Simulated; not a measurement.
```yaml
crystal:
  lattice:
    - [4.24141, 0.00000, 0.00000]
    - [-2.12071, 3.67317, 0.00000]
    - [0.00000, 0.00000, 35.90000]
  atoms:
    - { symbol: Te, position: [0.33333, 0.66667, 0.25270] }
    - { symbol: Sb, position: [0.66667, 0.33333, 0.30051] }
    - { symbol: Te, position: [0.00000, 0.00000, 0.35576] }
    - { symbol: Sb, position: [0.33333, 0.66667, 0.41073] }
    - { symbol: Te, position: [0.66667, 0.33333, 0.45887] }
    - { symbol: Te, position: [0.33333, 0.66667, 0.54113] }
    - { symbol: Sb, position: [0.66667, 0.33333, 0.58927] }
    - { symbol: Te, position: [0.00000, 0.00000, 0.64424] }
    - { symbol: Sb, position: [0.33333, 0.66667, 0.69949] }
    - { symbol: Te, position: [0.66667, 0.33333, 0.74730] }
```

Values marked by level come from PBE+D3(BJ) (plane waves to 420 eV, PAW); HSE06 (plane waves to 420 eV, PAW). Geometries and values that name no level are of the first. No spin–orbit coupling; with elements this heavy it can move edges by tenths of an eV. Its k-point mesh 9×9×1, Fermi–Dirac width 0.01 eV. HSE06 ran on meshes of its own (6×6×1); its edges and gaps are taken over the mesh and over extra points off it, mostly where PBE has its edges. A dipole correction is on.

### Question
Name the layers and their stacking, and give its binding and gap.

### Answer
2 layers of Sb2Te3, started at parallel, no shift (facing atoms over hollows or bridges).
The step of the vacuum level across the stack (top less bottom) is 0.00 eV and the interaction energy of the frozen layers is -25.2 meV/Å². The interaction energy without the D3 term at this geometry is +0.6 meV/Å² and the PBE gap over the mesh and listed points off it is 0.52 eV, direct. The valence and conduction edges under the vacuum level of the lower face comes out as 4.70 and 4.18 eV and the HSE06 gap at the same geometry comes out as 0.77 eV.
